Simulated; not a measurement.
MgB2, response to strain

Take MgB$_{2}$ (space group P6/mmm, No. 191; a = 3.064 Å, c = 3.498 Å; relaxed with 0.1 eV smearing) as the base.

Strains are applied to the cell and any free atomic positions relax.

Computed with Kohn–Sham DFT with the PBEsol functional, run with PAW and 420 eV plane waves, scalar-relativistic without spin-orbit coupling.

Notes on the quantities. pressure: mean of the normal stresses, compression positive; energy relative to the base: free energy F.

```json
[
 {"variant": "base", "pressure": "0.0 GPa", "energy relative to the base": "0 meV/atom", "shortest interatomic distance": "1.769 Å"},
 {"variant": "isotropic strain −2.50 %", "pressure": "13.6 GPa", "energy relative to the base": "+28 meV/atom", "shortest interatomic distance": "1.725 Å"},
 {"variant": "isotropic strain −2.00 %", "pressure": "10.5 GPa", "energy relative to the base": "+18 meV/atom", "shortest interatomic distance": "1.734 Å"},
 {"variant": "isotropic strain −1.50 %", "pressure": "?", "energy relative to the base": "?", "shortest interatomic distance": "1.742 Å"},
 {"variant": "isotropic strain −1.00 %", "pressure": "5.0 GPa", "energy relative to the base": "+4.3 meV/atom", "shortest interatomic distance": "1.751 Å"},
 {"variant": "isotropic strain −0.50 %", "pressure": "2.4 GPa", "energy relative to the base": "+1.1 meV/atom", "shortest interatomic distance": "1.760 Å"},
 {"variant": "isotropic strain +1.00 %", "pressure": "-4.4 GPa", "energy relative to the base": "+4.0 meV/atom", "shortest interatomic distance": "1.787 Å"},
 {"variant": "isotropic strain +1.50 %", "pressure": "-6.4 GPa", "energy relative to the base": "+9.0 meV/atom", "shortest interatomic distance": "1.796 Å"},
 {"variant": "isotropic strain +2.00 %", "pressure": "-8.3 GPa", "energy relative to the base": "+16 meV/atom", "shortest interatomic distance": "1.804 Å"},
 {"variant": "isotropic strain +3.00 %", "pressure": "-11.8 GPa", "energy relative to the base": "+35 meV/atom", "shortest interatomic distance": "1.822 Å"}
]
```

**Question.** Complete the table.

**Answer.** 
- isotropic strain −1.50 %, pressure: 7.7 GPa
- isotropic strain −1.50 %, energy relative to the base: +9.7 meV/atom

No phonon test of stability was made. The final runs are not spin-polarised.
